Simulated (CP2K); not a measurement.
# Input and output of a self-consistent single point for HfO2 (P2_1/c, 12 atoms in the cell) (CP2K)

Computed with LDA (Pade form), GPW, DZVP-MOLOPT-SR-GTH basis, GTH-PADE potentials (GTH_POTENTIALS) (CP2K).

Input:

```
&GLOBAL
  PROJECT run
  RUN_TYPE ENERGY_FORCE
  PRINT_LEVEL MEDIUM
&END GLOBAL
&FORCE_EVAL
  METHOD Quickstep
  STRESS_TENSOR ANALYTICAL
  &DFT
    BASIS_SET_FILE_NAME BASIS_MOLOPT
    POTENTIAL_FILE_NAME GTH_POTENTIALS
    &QS
      METHOD GPW
      EPS_DEFAULT 1E-11
    &END QS
    &MGRID
      CUTOFF 500
      REL_CUTOFF 50
      NGRIDS 5
    &END MGRID
    &SCF
      SCF_GUESS ATOMIC
      EPS_SCF 1E-7
      MAX_SCF 100
      ADDED_MOS 16
      &DIAGONALIZATION
        ALGORITHM STANDARD
      &END DIAGONALIZATION
      &MIXING
        METHOD BROYDEN_MIXING
        ALPHA 0.4
        NBUFFER 12
        BETA 1
      &END MIXING
      &SMEAR ON
        METHOD FERMI_DIRAC
        ELECTRONIC_TEMPERATURE [K] 580.23
      &END SMEAR
    &END SCF
    &KPOINTS
      SCHEME MONKHORST-PACK 3 3 3
    &END KPOINTS
    &XC
      &XC_FUNCTIONAL PADE
      &END XC_FUNCTIONAL
    &END XC
    &PRINT
      &MO
        EIGENVALUES T
        OCCUPATION_NUMBERS T
        NDIGITS 8
        FILENAME mo
        &EACH
          QS_SCF 0
        &END EACH
        ADD_LAST NUMERIC
      &END MO
      &MULLIKEN ON
      &END MULLIKEN
    &END PRINT
  &END DFT
  &SUBSYS
    &CELL
      ABC 5.01012600 5.06565400 5.18915272
      ALPHA_BETA_GAMMA 90.00000000 99.55879850 90.00000000
      PERIODIC XYZ
    &END CELL
    &COORD
      Hf       0.77348378     2.32037347     3.62244980
      Hf       3.37493322     2.74528053     1.49465520
      Hf       2.94407872     4.85320047     4.05320770
      Hf       1.20433828     0.21245353     1.06389730
      O        1.40128525     3.76140006     5.00749661
      O        2.74713175     1.30425394     0.10960839
      O        2.31627725     1.22857306     2.66816089
      O        1.83213975     3.83708094     2.44894411
      O        0.04412547     1.67551572     1.77179761
      O        4.10429153     3.39013828     3.34530739
      O        4.53514603     4.20834272     0.78675489
      O       -0.38672903     0.85731128     4.33035011
    &END COORD
    &KIND Hf
      BASIS_SET DZVP-MOLOPT-SR-GTH
      POTENTIAL GTH-PADE-q12
    &END KIND
    &KIND O
      BASIS_SET DZVP-MOLOPT-SR-GTH
      POTENTIAL GTH-PADE-q6
    &END KIND
  &END SUBSYS
  &PRINT
    &FORCES ON
    &END FORCES
    &STRESS_TENSOR ON
    &END STRESS_TENSOR
  &END PRINT
&END FORCE_EVAL
```

Log, with long lists cut:

```
 GLOBAL| Method name                                                        CP2K
 GLOBAL| Project name                                                        run
 GLOBAL| Run type                                                   ENERGY_FORCE

 CELL| Volume [angstrom^3]:                                           129.869898
 CELL| Vector a [angstrom]:       5.010     0.000     0.000   |a| =     5.010126
 CELL| Vector b [angstrom]:       0.000     5.066     0.000   |b| =     5.065654
 CELL| Vector c [angstrom]:      -0.862     0.000     5.117   |c| =     5.189153
 CELL| Angle (b,c), alpha [degree]:                                    90.000000
 CELL| Angle (a,c), beta  [degree]:                                    99.558798
 CELL| Angle (a,b), gamma [degree]:                                    90.000000
 CELL| Numerically orthorhombic:                                              NO
 CELL| Periodicity                                                           XYZ

 DFT| Spin restricted Kohn-Sham (RKS) calculation                            RKS
 DFT| Multiplicity                                                             1
 DFT| Number of spin states                                                    1
 DFT| Charge                                                                   0
 DFT| XC density smoothing                                                  NONE
 DFT| XC derivatives                                                          PW

 QS| Method:                                                                 GPW
 QS| Density plane wave grid type                        NON-SPHERICAL FULLSPACE
 QS| Number of grid levels:                                                    5
 QS| Density cutoff [a.u.]:                                                250.0
 QS| Multi grid cutoff [a.u.]: 1) grid level                               250.0
   [... lines left out ...]
 BRILLOUIN| Wavefunction type                                            COMPLEX
 BRILLOUIN| List of Kpoints [2 Pi/Bohr]                                       14
 BRILLOUIN| Number           Weight            X              Y              Z
 BRILLOUIN|     1           0.07407       -0.33333       -0.33333       -0.33333
 BRILLOUIN|     2           0.07407       -0.33333       -0.33333        0.00000
 BRILLOUIN|     3           0.07407       -0.33333       -0.33333        0.33333
   [... 11 lines left out ...]
 *******************************************************************************

 Extrapolation method: initial_guess

 Re-scaling the density matrix to get the right number of electrons
                  # Electrons              Trace(P)               Scaling factor
                           96                96.000                        1.000

 Number of electrons:                                                         96
 Number of occupied orbitals:                                                 48
 Number of molecular orbitals:                                                64

 Number of orbital functions:                                                208
 Number of independent orbital functions:                                    208
 SCF WAVEFUNCTION OPTIMIZATION

  Step     Update method      Time    Convergence         Total energy    Change
     1 NoMix/Diag. 0.40E+00      -     2.81110645      -328.4975030208 -3.28E+02
     2 Broy./Diag. 0.40E+00      -     0.26452869      -315.7889210709  1.27E+01
     3 Broy./Diag. 0.40E+00      -     0.04525896      -326.2360442413 -1.04E+01
     4 Broy./Diag. 0.40E+00      -     0.04973466      -327.4121729292 -1.18E+00
     5 Broy./Diag. 0.40E+00      -     0.00614374      -327.3975978537  1.46E-02
     6 Broy./Diag. 0.40E+00      -     0.00146324      -327.5592908177 -1.62E-01
     7 Broy./Diag. 0.40E+00      -     0.00020055      -327.5446254783  1.47E-02
     8 Broy./Diag. 0.40E+00      -     0.00044424      -327.5578498783 -1.32E-02
     9 Broy./Diag. 0.40E+00      -     0.00002013      -327.5580879921 -2.38E-04
    10 Broy./Diag. 0.40E+00      -     0.00001107      -327.5575874002  5.01E-04
    11 Broy./Diag. 0.40E+00      -     0.00000814      -327.5576364928 -4.91E-05
    12 Broy./Diag. 0.40E+00      -     0.00000139      -327.5576288746  7.62E-06
    13 Broy./Diag. 0.40E+00      -     0.00000151      -327.5576340041 -5.13E-06
    14 Broy./Diag. 0.40E+00      -     0.00000008      -327.5576322043  1.80E-06
  *** SCF run converged in    14 steps ***

  Electronic density on regular grids:        -95.9999999997        0.0000000003
  Core density on regular grids:               95.9999999993       -0.0000000007
  Total charge density on r-space grids:       -0.0000000004
  Total charge density g-space grids:          -0.0000000004

  Overlap energy of the core charge distribution:               0.00000011771372
  Self energy of the core charge distribution:               -618.25018399282590
  Core Hamiltonian energy:                                    158.38959621976258
  Hartree energy:                                             184.70042517257909
  Exchange-correlation energy:                                -52.39746972148631
  Electronic entropic energy:                                  -0.00000000000000
  Fermi energy:                                                 0.36221246651197

  Total energy:                                              -327.55763220425678
  Total energy (extrapolated to T->0):                       -327.55763220425678

                     Mulliken Population Analysis

 #  Atom  Element  Kind  Atomic population                           Net charge
       1     Hf       1         10.488293                              1.511707
       2     Hf       1         10.488293                              1.511707
       3     Hf       1         10.488293                              1.511707
       4     Hf       1         10.488293                              1.511707
       5     O        2          6.801723                             -0.801723
       6     O        2          6.801723                             -0.801723
       7     O        2          6.801723                             -0.801723
       8     O        2          6.801723                             -0.801723
       9     O        2          6.709984                             -0.709984
      10     O        2          6.709984                             -0.709984
      11     O        2          6.709984                             -0.709984
      12     O        2          6.709984                             -0.709984
   [... lines left out ...]
 FORCES|      3 -3.01039443E-03  2.22596290E-05 -4.78298836E-03   5.65154384E-03
 FORCES|      4  3.01039479E-03 -2.22597955E-05  4.78298729E-03   5.65154313E-03
 FORCES|      5 -4.34042833E-03  7.99210150E-04  5.87694961E-04   4.45235222E-03
 FORCES|      6  4.34042697E-03 -7.99210068E-04 -5.87694444E-04   4.45235081E-03
 FORCES|      7  4.34043002E-03  7.99209177E-04 -5.87694859E-04   4.45235369E-03
 FORCES|      8 -4.34043020E-03 -7.99208972E-04  5.87694393E-04   4.45235376E-03
 FORCES|      9 -1.11176340E-03  6.15362511E-04 -2.44700722E-03   2.75726916E-03
 FORCES|     10  1.11176400E-03 -6.15362703E-04  2.44700779E-03   2.75726995E-03
 FORCES|     11  1.11176798E-03  6.15360858E-04  2.44701456E-03   2.75727715E-03
 FORCES|     12 -1.11176716E-03 -6.15361281E-04 -2.44701435E-03   2.75727672E-03
 FORCES| Sum     6.44446232E-11  6.99926228E-14 -9.60142799E-11
 FORCES| Total atomic force                                       1.15636743E-10

 STRESS| Analytical stress tensor [bar]
 STRESS|                        x                   y                   z
 STRESS|      x       -1.12144135460E+04  -7.98052976440E-03   5.50517844335E+03
 STRESS|      y       -7.98052976440E-03  -2.58199272811E+03   5.10875163588E-03
 STRESS|      z        5.50517844335E+03   5.10875163588E-03  -7.56700160889E+03
 STRESS| 1/3 Trace                                            -7.12113596100E+03
```

The run converged in 14 iterations.

The starting cell comes from a database of computed structures (which also holds hypothetical and non-ambient phases and stackings), without a prior relaxation at this level. Its lattice was rescaled by a random factor within 2.5 % of one. Values carry the incompleteness of an atom-centred basis.

Cost on one core of a shared machine: roughly 2 min.
